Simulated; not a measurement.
WSi2N4 (model structure, started from the MoSi2N4 type, P6₃/mmc, No. 194, 14 atoms in the cell), treated with PBE+SOC (PAW).

From the output:

```
Crystal: 14 atoms, lattice volume = 150.402 Å³
Basis set: ecut = 520 eV, 4109 PW (Γ), exchange–correlation on 48×48×320 points (8 copies of the dense FFT grid, shifted against one another)
Bands: 112, of which v1, the nominal top of the filled ones, is band 84 counted from 1 (83 counted from 0)
Symmetry: 24 space group operations + 24 with time reversal
k-points: 38 of 288
Initial density: superposition of atomic densities (chi_scale 0.1, normalization cell, long waves kept (reshape's long-wave potential 0.00 eV rms))
Functional: x = pbe(κ = 0.804, μ = 0.2195149727645171), c = pbe(β = 0.06672455060314922)
SCF 1 converged in 12 iterations: F = -26447.015062 eV  dr2 = 1.67e-10
SCF converged after 12 iterations
Free energy (F): -26447.015062 eV
Internal energy: -26447.015062 eV  (E = F + TS)
E sigma→0 (E₀):  -26447.015062 eV
Fermi energy:    12.917416 eV
--- Forces (eV/Å), atoms counted from 1 ---
  atom   1  W     -0.00000000    -0.00000000     0.00000000
  atom   2  W      0.00000000     0.00000000    -0.00000000
  atom   3  N     -0.00000000    -0.00000000     0.00333508
  atom   4  N      0.00000000     0.00000000     0.00333508
  atom   5  N      0.00000000     0.00000000    -0.00333508
  atom   6  N     -0.00000000    -0.00000000    -0.00333508
  atom   7  Si    -0.00000000    -0.00000000     0.03356836
  atom   8  Si     0.00000000     0.00000000     0.03356836
  atom   9  Si     0.00000000     0.00000000    -0.03356836
  atom  10  Si    -0.00000000    -0.00000000    -0.03356836
  atom  11  N     -0.00000000     0.00000000     0.02519792
  atom  12  N     -0.00000000    -0.00000000     0.02519792
  atom  13  N     -0.00000000    -0.00000000    -0.02519792
  atom  14  N      0.00000000     0.00000000    -0.02519792
--- Stress (GPa, compression-positive) ---
        4.379395       0.000000       0.000000
        0.000000       4.379395      -0.000000
        0.000000      -0.000000       4.189564
  P = ⅓ Tr σ = 4.3161 GPa (43.161 kbar)
```

### Question
Write an input file that could have produced this run (the log leaves some choices open).

### Answer
Several could match; the one computed here: 
Input:
```yaml
crystal:
  lattice:
    - [2.8972980042, -0.0000002828, 0.0]
    - [-1.4486487572, 2.5091338153, 0.0]
    - [0.0, 0.0, 20.688896328]
  atoms:
    - { symbol: W, position: [0.3333333333, 0.6666666667, 0.25] }
    - { symbol: W, position: [0.6666666667, 0.3333333333, 0.75] }
    - { symbol: N, position: [0.6666666667, 0.3333333333, 0.3105127622] }
    - { symbol: N, position: [0.3333333333, 0.6666666667, 0.8105127622] }
    - { symbol: N, position: [0.3333333333, 0.6666666667, 0.6894872378] }
    - { symbol: N, position: [0.6666666667, 0.3333333333, 0.1894872378] }
    - { symbol: Si, position: [0.6666666667, 0.3333333333, 0.3945841112] }
    - { symbol: Si, position: [0.3333333333, 0.6666666667, 0.8945841112] }
    - { symbol: Si, position: [0.3333333333, 0.6666666667, 0.6054158888] }
    - { symbol: Si, position: [0.6666666667, 0.3333333333, 0.1054158888] }
    - { symbol: N, position: [0.0, 0.0, 0.4190090994] }
    - { symbol: N, position: [0.0, 0.0, 0.9190090994] }
    - { symbol: N, position: [0.0, 0.0, 0.5809909006] }
    - { symbol: N, position: [0.0, 0.0, 0.0809909006] }
basis:
  ecutwfc: 520
  ecutrho_ratio: 4
  xc_grid: 2
kpoints:
  mp_grid: { grid: [12, 12, 2] }
hamiltonian:
  xc: pbe
  dispersion: none
  pseudopotentials: { kind: paw }
scf:
  occupations: { method: fermi_dirac, width: 0.01 }
  convergence: { dr2_threshold: 0.0000000014 }
output:
  forces: true
  stress: true
  eigenvalues: true
magnetization:
  noncollinear: true
  spin_orbit: true
```

Note: the relaxation could raise the start's symmetry but not lower it, so the cell can be a saddle point. Note: cell and atoms aren't relaxed at this level (largest force component 0.03 eV/Å, pressure 4.3 GPa). Note: the cell has widely spaced layers and the level no dispersion term, so the stress leaves out the dispersion attraction between them.

A model structure was made by putting elements into a prototype or built by hand; it is no filed structure, need not be a known phase, and can be a saddle point held by its symmetry.
